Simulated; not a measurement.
Step 7 of a relaxation of a melt-quenched model of amorphous Zn32O20N8. It is a model cell: composition and starting density were chosen by hand, and all elements were melted together.

```
Zn8N2O5
1.0
    9.37228     0.00000     0.00000
    0.00000     9.37228     0.00000
    0.00000     0.00000     9.37228
Zn O N
32 20 8
Direct
  0.62111   0.94335   0.21473
  0.31922   0.06251   0.11165
  0.30572   0.84389   0.97307
  0.88707   0.08237   0.28615
  0.43025   0.94083   0.57680
  0.19684   0.04165   0.78947
  0.06567   0.40007   0.81054
  0.56046   0.02852   0.89973
  0.49672   0.53455   0.26539
  0.72914   0.03004   0.57943
  0.62728   0.75109   0.45312
  0.37104   0.27373   0.65988
  0.32042   0.47355   0.01862
  0.09834   0.71310   0.84438
  0.64841   0.42192   0.88072
  0.99772   0.86949   0.54420
  0.28045   0.70405   0.41176
  0.54056   0.66784   0.01034
  0.88193   0.04800   0.84410
  0.60941   0.25828   0.16294
  0.06631   0.89941   0.15944
  0.01078   0.23941   0.57519
  0.24847   0.38512   0.39340
  0.03748   0.24410   0.08927
  0.95096   0.57799   0.52209
  0.76707   0.73222   0.76319
  0.40730   0.62595   0.71069
  0.19780   0.06893   0.39644
  0.82651   0.40670   0.31079
  0.64639   0.37598   0.55273
  0.10112   0.57167   0.17456
  0.82632   0.70709   0.14157
  0.52119   0.42962   0.05513
  0.59726   0.96993   0.43344
  0.86813   0.38496   0.52514
  0.03444   0.72766   0.04811
  0.83307   0.91880   0.17002
  0.83729   0.25310   0.17167
  0.39888   0.07311   0.74162
  0.49699   0.43073   0.70223
  0.81659   0.74136   0.56209
  0.72830   0.61820   0.92485
  0.92042   0.06334   0.49045
  0.71101   0.93323   0.78829
  0.07182   0.56715   0.69899
  0.03765   0.19126   0.80749
  0.61188   0.71533   0.21330
  0.61236   0.38194   0.34735
  0.14253   0.85939   0.39094
  0.92873   0.58429   0.29561
  0.04561   0.90098   0.75475
  0.12186   0.41425   0.01259
  0.43646   0.73622   0.54342
  0.72161   0.23212   0.81195
  0.34851   0.65401   0.90619
  0.28459   0.54077   0.27620
  0.69352   0.21218   0.68264
  0.22014   0.23600   0.52202
  0.12962   0.09664   0.19772
  0.52297   0.08503   0.09407
```

The numbers are results of PBE, scalar-relativistic without spin-orbit coupling (plane waves to 420 eV, PAW), not measurements. Sampling: the zone centre alone; Fermi-Dirac width 0.02 eV; no spin polarisation.

**Question.** Predict the force on each atom.

**Answer.** 
| atom | Fx | Fy | Fz |
|---|---|---|---|
| Zn1 | -0.02 | 0.02 | 0.05 |
| Zn2 | -0.06 | 0.17 | 0.00 |
| Zn3 | 0.04 | -0.17 | -0.27 |
| Zn4 | -0.02 | -0.02 | 0.02 |
| Zn5 | 0.01 | 0.03 | 0.03 |
| Zn6 | -0.04 | -0.07 | 0.25 |
| Zn7 | -0.05 | -0.07 | -0.02 |
| Zn8 | -0.02 | 0.11 | -0.10 |
| Zn9 | 0.05 | 0.03 | 0.00 |
| Zn10 | -0.02 | -0.04 | 0.00 |
| Zn11 | 0.04 | -0.03 | 0.01 |
| Zn12 | 0.03 | -0.07 | 0.00 |
| Zn13 | 0.03 | 0.04 | 0.02 |
| Zn14 | -0.12 | 0.00 | 0.08 |
| Zn15 | -0.03 | 0.04 | 0.01 |
| Zn16 | 0.00 | 0.01 | 0.07 |
| Zn17 | 0.02 | 0.02 | 0.01 |
| Zn18 | -0.07 | 0.02 | -0.02 |
| Zn19 | -0.03 | 0.04 | -0.06 |
| Zn20 | 0.00 | 0.04 | 0.02 |
| Zn21 | -0.14 | -0.05 | 0.00 |
| Zn22 | 0.03 | -0.05 | 0.03 |
| Zn23 | 0.00 | 0.01 | 0.01 |
| Zn24 | -0.05 | 0.03 | -0.10 |
| Zn25 | -0.01 | 0.02 | 0.00 |
| Zn26 | -0.01 | 0.08 | -0.02 |
| Zn27 | 0.00 | -0.01 | -0.05 |
| Zn28 | 0.02 | -0.04 | 0.06 |
| Zn29 | -0.01 | 0.00 | 0.05 |
| Zn30 | 0.02 | 0.03 | 0.03 |
| Zn31 | -0.02 | 0.01 | 0.01 |
| Zn32 | -0.01 | -0.03 | 0.04 |
| O33 | 0.01 | -0.04 | 0.03 |
| O34 | 0.01 | 0.04 | -0.05 |
| O35 | -0.03 | -0.01 | -0.02 |
| O36 | 0.11 | 0.07 | -0.01 |
| O37 | 0.03 | 0.04 | -0.01 |
| O38 | 0.00 | 0.00 | 0.01 |
| O39 | 0.17 | 0.09 | -0.17 |
| O40 | -0.03 | 0.05 | 0.05 |
| O41 | -0.03 | -0.04 | -0.03 |
| O42 | 0.02 | -0.04 | 0.02 |
| O43 | -0.03 | 0.00 | -0.01 |
| O44 | 0.02 | -0.10 | 0.02 |
| O45 | 0.05 | 0.00 | 0.02 |
| O46 | 0.06 | 0.04 | 0.03 |
| O47 | -0.03 | 0.00 | 0.01 |
| O48 | 0.01 | -0.01 | -0.01 |
| O49 | 0.02 | 0.04 | -0.03 |
| O50 | -0.01 | 0.00 | -0.03 |
| O51 | -0.13 | -0.04 | -0.10 |
| O52 | -0.01 | 0.00 | 0.01 |
| N53 | -0.01 | 0.03 | -0.02 |
| N54 | 0.01 | -0.09 | -0.38 |
| N55 | 0.06 | 0.24 | 0.36 |
| N56 | -0.01 | -0.07 | -0.03 |
| N57 | 0.14 | 0.07 | 0.35 |
| N58 | -0.02 | 0.02 | -0.10 |
| N59 | 0.15 | -0.20 | -0.04 |
| N60 | -0.11 | -0.19 | -0.04 |
(forces in eV/Å)
